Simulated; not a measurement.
The reference is InHO2 (space group Pmn2_1, No. 31; a = 3.292 Å, b = 4.563 Å, c = 5.294 Å). Axes: x, y, z lie along a, b, c of the conventional cell.

Method: DFT with PBEsol, PAW potentials and a 420 eV plane-wave cutoff, spin-orbit coupling left out.

Modification: the cell is scaled by 1.0084 in all directions; the atoms relax in the strained cell.

**Question.** Predict the stress tensor and what it implies for the stiffness.

**Answer.** Stress of the strained cell less that of the base (GPa, compression positive):
```
  -3.34    0.00    0.00
   0.00   -2.95    0.00
   0.00    0.00   -3.19
```

Then B = −ΔP/(ΔV/V₀) with ΔV/V₀ = 0.0254 gives secant stiffness values (nonlinear terms included at this strain): B (at held cell shape, above the free-shape value) ≈ 124 GPa.

Whether these cells are dynamically stable was not tested.
